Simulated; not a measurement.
# Step by step: reaction energy

This concerns the reaction energy. Reaction: AgCl (rock salt) + 1/2 H2 (gas) → Ag (fcc) + HCl (gas). Negative: the products are lower in energy.

AgCl (rock salt, Fm-3m), 2 atoms in the cell. Conventional cell: a = 5.612 Å, b = 5.612 Å, c = 5.612 Å, α = 90.00°, β = 90.00°, γ = 90.00°.

Setting: static, neutral cells (PAW) whose structures rest at the PBE level. The program runs with its default PAW set. A dispersion term (D3(BJ), or D4 for r2SCAN) was computed beside these levels and is taken off wherever the name lacks it.

Total energies of the cells in eV, at zero smearing width. They compare only within one column; the weights balance every element.

```
cell              atoms  weight          PBE
----------------  -----  ------  -----------
Ag (fcc)              1      +2  -7590.55433
AgCl (rock salt)      2      −2  -8670.89859
HCl (gas)             2      +2  -1096.22971
H2 (gas)              2      −1    -31.74439
```

PBE: 2 × (-7590.55433) − 2 × (-8670.89859) + 2 × (-1096.22971) − (-31.74439) = -0.026 eV; dividing by 2 gives -0.01 eV.

What follows from the PBE value: Per mole of the reaction as written, -0.013 eV × 96.485 = -1.3 kJ.
